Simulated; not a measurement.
## Element substitutions in As

Take As in the A7 type structure (space group R-3m, No. 166; a = 3.761 Å, c = 10.734 Å (hexagonal axes); layered) as the base.

Each row replaces one element on all its sites; cell and atoms are relaxed.

Calculations: r2SCAN+rVV10, no spin-orbit coupling.

Base values:

The volume per atom is 21.91 Å³.

Q: The aim is a volume per atom between 25.31 Å³ and 27.34 Å³. Which of these changes reaches it?
A. As → Ge
B. As → Bi
C. As → In
D. As → Pb

A: C, As → In. It gives 26.46 Å³; As → Ge gives 19.06 Å³; As → Bi gives 35.48 Å³; As → Pb gives 32.28 Å³. Changes not listed may reach it too

Whether these cells are dynamically stable was not tested. As relaxed here, Ge is a hypothetical phase, not in the database extracts checked. For In in this form, whether it has been made was not checked. In, Ge (to Pm-3m) and Pb changed shape or symmetry markedly on relaxing and may have left the parent's structure type. This is not the structure that In has at room temperature and ambient pressure. This is not the structure that Pb has at room temperature and ambient pressure.
